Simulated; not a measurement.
**BeSe, pressure series**

Take BeSe in the zinc blende structure (space group F-43m, No. 216) as the base.

```yaml
crystal:
  lattice:
    - [0.00000, 2.58885, 2.58885]
    - [2.58885, 0.00000, 2.58885]
    - [2.58885, 2.58885, 0.00000]
  atoms:
    - { symbol: Se, position: [0.25000, 0.25000, 0.25000] }
    - { symbol: Be, position: [0.00000, 0.00000, 0.00000] }
```

Cell and atoms are relaxed at each pressure.

Calculations: PBE, no spin-orbit coupling.

| P (GPa) | V (Å³/atom) |
|---|---|
| -1.99 | 17.844 |
| -0.99 | 17.589 |
| 3.02 | 16.716 |
| 7.02 | 16.018 |
| 15.00 | 14.942 |
| 29.99 | 13.546 |
| 49.99 | 12.306 |
| 74.99 | 11.241 |
| 99.99 | 10.464 |

Task: Fit a third-order Birch–Murnaghan equation of state.

Result: Least squares on P(V) = (3B₀/2)[(V₀/V)^(7/3) − (V₀/V)^(5/3)]·[1 + (3/4)(B₀′ − 4)((V₀/V)^(2/3) − 1)] gives V₀ = 17.35 Å³/atom, B₀ = 76 GPa and B₀′ = 3.8.

Between the base and pressure 7 GPa the gap moves from 2.67 eV to 2.50 eV.

Load acts through the strain it causes; cell and atoms are relaxed under it. Whether these cells are dynamically stable was not tested. No other phases were tried under pressure.
